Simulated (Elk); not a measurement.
**Several settings converged on GaAs (R3m, 2 atoms in the cell)**

```
GaAs
1.0
    0.00000     2.83913     2.83913
    2.83913     0.00000     2.83913
    2.83913     2.83913     0.00000
Ga As
1 1
Direct
  0.00508   0.00508   0.00508
  0.25000   0.25000   0.25000
```

Base method: PBEsol, all-electron FP-LAPW, Elk's shipped species files, LAPW+lo basis (Elk).

Base settings: xctype = 22; rgkmax = 8; stype = 3; swidth = 0.000734986 Ha; ngridk = 3 3 3; gmaxvr = 14 1/bohr; nxoapwlo = 1; rmtscf = 0.89.

Core times come from one kind of shared machine, to one figure; runs under 30 s give none.

**The k-point mesh**

The second cell is the first with its lattice scaled by 0.98.

Only quantities that move along the ladder and can be compared are tabulated.

```tsv
ngridk	free energy less the last step's (meV/atom)	energy of the compressed cell less the first (meV/atom)	core time / last (rough)
2 2 2	1238.49	49.23	–
3 3 3	295.89	27.38	–
4 4 4	90.19	12.45	–
5 5 5	29.25	12.35	0.3
6 6 6	12.21	10.36	0.5
7 7 7	2.32	13.25	0.4
8 8 8	0.00	12.02	1
```

Coarsest ngridk that holds the free energy within 5 meV/atom of the last step, with all finer ones: 7 7 7, at about 0.4 of the last step's time; the step before is off by 12 meV/atom.

Coarsest ngridk that holds the energy of the compressed cell less the first within 2 meV/atom: not settled: the last two steps still differ by 1.2 meV/atom, over half the tolerance, so the ladder does not show it.

**Shifted k-point meshes**

In this ladder: vkloff = 0.5 0.5 0.5.

Only quantities that move along the ladder and can be compared are tabulated.

```tsv
ngridk	free energy less the last step's (meV/atom)	core time / last (rough)
2 2 2	76.46	–
3 3 3	10.13	–
4 4 4	2.66	–
5 5 5	-0.61	0.5
6 6 6	-0.40	0.7
8 8 8	0.00	1
```

Coarsest ngridk that holds the free energy within 2 meV/atom of the last step, with all finer ones: 5 5 5; the step before is off by 2.7 meV/atom.

**The width of Fermi-Dirac smearing**

The mesh stays at the base's, so the ladder's end is converged at best in this setting alone.

Narrow widths need finer meshes than wide ones, so the last steps can hold mesh noise.

Only quantities that move along the ladder and can be compared are tabulated; pressure and forces are left out, as mesh noise rules them at narrow widths.

| swidth | free energy less the last step's (meV/atom) | energy extrapolated to zero width less the last step's (meV/atom) |
|---|---|---|
| 0.0367493 Ha | -596.47 | 77.03 |
| 0.0183747 Ha | -108.73 | 33.02 |
| 0.00734986 Ha | -8.55 | 1.05 |
| 0.00367493 Ha | 0.00 | 0.00 |

Widest swidth that holds the energy extrapolated to zero width within 2 meV/atom: not settled: the last two steps still differ by 1.1 meV/atom, over half the tolerance, so the ladder does not show it.

Widest swidth that holds the free energy within 5 meV/atom: not settled: the last two steps still differ by 8.5 meV/atom, over half the tolerance, so the ladder does not show it.

On the base run: the starting cell has typed, rounded lattice constants, without a prior relaxation at this level. Its lattice was rescaled by up to half a per cent. One atom was moved a little off its site on purpose. Values depend on the basis (sphere radii, cutoffs, local orbitals), which need not be converged.
